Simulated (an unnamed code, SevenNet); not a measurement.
For α-quartz-type GeO₂ (metastable phase), the machine-learned potential SevenNet-0 (trained on PBE and PBE+U data) gives:

```
Item                             Result
------------------------------  -------
equilibrium lattice constant a  5.081 Å
c axis length                   5.764 Å
```

**Question.** What does PBE0 (plane waves, PAW; the unnamed code) give for the same quantities?

**Answer.** 
- lattice constant a: 5.060 Å (drops by 0.4 %)
- lattice parameter c: 5.698 Å (decreases by 1.1 %)

For comparison: lattice constant a 4.987 Å (measured, temperature not stated, no zero-point or thermal correction; as tabulated in Saito and Ono (2011), arXiv:1008.4998); lattice parameter c 5.652 Å (measured, temperature not stated, no zero-point or thermal correction; as tabulated in Saito and Ono (2011), arXiv:1008.4998).

Changes are worked out from the printed values.

Unless a cell is named, each level is at its own relaxed cell (SevenNet-0 14.32, PBE0 14.04 Å³/atom).

The unnamed code's density-functional and Hartree–Fock values are scalar-relativistic unless marked +SOC, with PAW data made under PBE.
